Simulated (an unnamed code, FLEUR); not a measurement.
An unnamed-code input for a self-consistent single point of HfPd (Pm-3m, 2 atoms in the cell) (DFT, PBEsol, plane waves, PAW files made with PBE):

Unnamed-code input:
```yaml
crystal:
  lattice:
    - [3.305580, 0.000000, 0.000000]
    - [0.000000, 3.305580, 0.000000]
    - [0.000000, 0.000000, 3.305580]
  atoms:
    - { symbol: Hf, position: [0.000000, 0.000000, 0.000000] }
    - { symbol: Pd, position: [0.500000, 0.500000, 0.500000] }
basis:
  ecutwfc: 420.0
kpoints:
  mp_grid: { grid: [10, 10, 10] }
hamiltonian:
  xc: pbesol
  pseudopotentials: { paw: { folder: ./paw }, kind: paw }
scf:
  occupations: { method: gaussian, width: 0.2 }
output:
  forces: true
  eigenvalues: true
  stress: true
```

Write the same calculation as an input for FLEUR.

This is the input that was run; spellings and numerical settings could be chosen otherwise. It gives the energy and forces, but not the stress that the unnamed-code input also asks for.

Input of the input generator:

```
HfPd
&input film=f /
1.0000000000 0.0000000000 0.0000000000
0.0000000000 1.0000000000 0.0000000000
0.0000000000 0.0000000000 1.0000000000
6.2466408830
1.0 1.0 1.0

2
72 0.0000000000 0.0000000000 0.0000000000
46 0.5000000000 0.5000000000 0.5000000000

&comp jspins=1 /
&exco xctyp='PBEs' /
&kpt div1=10 div2=10 div3=10 gamma=t /
&end /
```

```xml
<?xml version="1.0" encoding="UTF-8" standalone="no"?>
<fleurInput fleurInputVersion="0.39">
   <comment>
      HfPd                                                                                                
   </comment>
   <calculationSetup>
      <cutoffs Kmax="4.0" Gmax="16.0" GmaxXC="16.0" numbands="0"/>
      <scfLoop itmax="80" minDistance="0.00001" maxIterBroyd="40" imix="Anderson" alpha="0.05" precondParam="0.0" spinf="2.0"/>
      <coreElectrons ctail="T" frcor="F" kcrel="0" coretail_lmax="0"/>
      <xcFunctional name="PBEs" relativisticCorrections="F"/>
      <magnetism jspins="1"/>
      <soc l_soc="F" theta="0.0" phi="0.0" spav="F"/>
      <expertModes spex="0" secvar="F"/>
      <geometryOptimization l_f="T" forcealpha="1.0" forcemix="BFGS" epsdisp="0.00001" epsforce="0.00001"/>
      <ldaU l_linMix="F" mixParam="0.05" spinf="1.0"/>
   </calculationSetup>
   <cell>
      <bzIntegration valenceElectrons="42.0" mode="gauss" fermiSmearingEnergy="0.00734986">
         <kPointListSelection listName="default-1"/>
         <!-- k-points included here -->
         <xi:include xmlns:xi="http://www.w3.org/2001/XInclude" href="kpts.xml"> </xi:include>
      </bzIntegration>
      <!-- symmetry operations included here -->
      <xi:include xmlns:xi="http://www.w3.org/2001/XInclude" href="sym.xml"> </xi:include>
      <bulkLattice scale="1.0">
         <bravaisMatrix>
            <row-1>    6.2466408830000004     0.0000000000000000     0.0000000000000000</row-1>
            <row-2>    0.0000000000000000     6.2466408830000004     0.0000000000000000</row-2>
            <row-3>    0.0000000000000000     0.0000000000000000     6.2466408830000004</row-3>
         </bravaisMatrix>
      </bulkLattice>
   </cell>
   <atomSpecies>
      <species name="Hafnium (Hf)" element="Hf" atomicNumber="72">
         <mtSphere radius="2.53" gridPoints="873" logIncrement="0.015"/>
         <atomicCutoffs lmax="10" lnonsphr="8"/>
         <electronConfig flipSpins="F">
            <coreConfig>(1s1/2) (2s1/2) (2p1/2) (2p3/2) (3s1/2) (3p1/2) (3p3/2) (4s1/2) (3d3/2) (3d5/2) (4p1/2) (4p3/2) (4d3/2) (4d5/2)</coreConfig>
            <valenceConfig>(5s1/2) (5p1/2) (5p3/2) (6s1/2) (4f5/2) (4f7/2) (5d3/2) (5d5/2)</valenceConfig>
            <stateOccupation state="(5d3/2)" spinUp="0.4" spinDown="0.4"/>
            <stateOccupation state="(5d5/2)" spinUp="0.6" spinDown="0.6"/>
         </electronConfig>
         <energyParameters s="6" p="6" d="5" f="5"/>
         <lo type="SCLO" l="0" n="5" eDeriv="0"/>
         <lo type="SCLO" l="1" n="5" eDeriv="0"/>
         <lo type="SCLO" l="3" n="4" eDeriv="0"/>
      </species>
      <species name="Palladium (Pd)" element="Pd" atomicNumber="46">
         <mtSphere radius="2.53" gridPoints="873" logIncrement="0.015"/>
         <atomicCutoffs lmax="10" lnonsphr="8"/>
         <electronConfig flipSpins="F">
            <coreConfig>(1s1/2) (2s1/2) (2p1/2) (2p3/2) (3s1/2) (3p1/2) (3p3/2) (4s1/2) (3d3/2) (3d5/2)</coreConfig>
            <valenceConfig>(4p1/2) (4p3/2) (5s1/2) (4d3/2) (4d5/2)</valenceConfig>
            <stateOccupation state="(5s1/2)" spinUp="0.5" spinDown="0.5"/>
            <stateOccupation state="(4d3/2)" spinUp="1.8" spinDown="1.8"/>
            <stateOccupation state="(4d5/2)" spinUp="2.7" spinDown="2.7"/>
         </electronConfig>
         <energyParameters s="5" p="5" d="4" f="4"/>
         <lo type="SCLO" l="1" n="4" eDeriv="0"/>
      </species>
   </atomSpecies>
   <atomGroups>
      <atomGroup species="Hafnium (Hf)">
         <relPos label="                   1">.0000000000 .0000000000 .0000000000</relPos>
         <force calculate="T" relaxXYZ="TTT"/>
      </atomGroup>
      <atomGroup species="Palladium (Pd)">
         <relPos label="                   2">1.000/2.000 1.000/2.000 1.000/2.000</relPos>
         <force calculate="T" relaxXYZ="TTT"/>
      </atomGroup>
   </atomGroups>
   <output dos="F" band="F" slice="F">
      <checks vchk="F" cdinf="F"/>
      <bandDOS minEnergy="-.5*Htr" maxEnergy="0.5*Htr" sigma="0.015" storeEVData="T"/>
      <vacuumDOS vacdos="F" integ="F" star="F" nstars="0" locx1="0.0" locy1="0.0" locx2="0.0" locy2="0.0" nstm="0" tworkf="0.0"/>
      <unfoldingBand unfoldBand="F" supercellX="1" supercellY="1" supercellZ="1"/>
      <plotting iplot="0" polar="F">
         <plot TwoD="T" vec1="  1.0  0.0  0.0" vec2="  0.0  1.0  0.0" vec3="  0.0  0.0  1.0" zero="  0.0  0.0  0.0" file="plot"/>
      </plotting>
      <chargeDensitySlicing numkpt="0" minEigenval="0.0" maxEigenval="0.0" nnne="0" pallst="F"/>
      <specialOutput eonly="F"/>
      <magneticCircularDichroism mcd="F" energyLo="-10.0" energyUp="0.0"/>
   </output>
  <!-- We include the file relax.xml here to enable relaxations (see documentation) -->
  <xi:include xmlns:xi="http://www.w3.org/2001/XInclude" href="relax.xml"> <xi:fallback/> </xi:include>
</fleurInput>
```

Basis, cutoffs, solver keys and any potentials are the target program's own. This input uses DFT, PBEsol, all-electron FLAPW (FLEUR), scalar-relativistic valence.

The starting cell comes from a database of computed structures (which also holds hypothetical and non-ambient phases and stackings), without a prior relaxation at this level.
